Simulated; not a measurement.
The reference is KBr in the rock salt structure (space group Fm-3m, No. 225).

```xyz
2
Lattice="0.0000 3.3527 3.3527 3.3527 0.0000 3.3527 3.3527 3.3527 0.0000" Properties=species:S:1:pos:R:3 pbc="T T T"
K      0.0000     0.0000     0.0000
Br     3.3527     3.3527     3.3527
```

Cartesian axes are those of the cell as printed.

All numbers come from PBE, PAW, 420 eV (no spin-orbit coupling).

Before the change:

- Valence-band top at Γ: 0.00, 0.00, 0.00 eV

Perturbation: uniaxial strain ε_zz = −2.00 %, all other strain components held at zero; the atoms relax in the strained cell.

### Question
What happens to the energy relative to the base?

### Answer
The energy grows by 1.6 meV/atom.

### Question
Predict the new stress.

### Answer
The stress (xx, yy, zz, yz, xz, xy; compression positive) amounts to (0.10, 0.10, 0.70, 0.00, 0.00, 0.00) GPa.

### Question
How does this affect the valence-band top at Γ?

### Answer
The valence-band top at Γ (three highest levels, from the VBM) goes from 0.00, 0.00, 0.00 eV to 0.00, -0.01, -0.01 eV.

The levels and masses belong to the bands next to the band gap. No phonon test of stability was made.
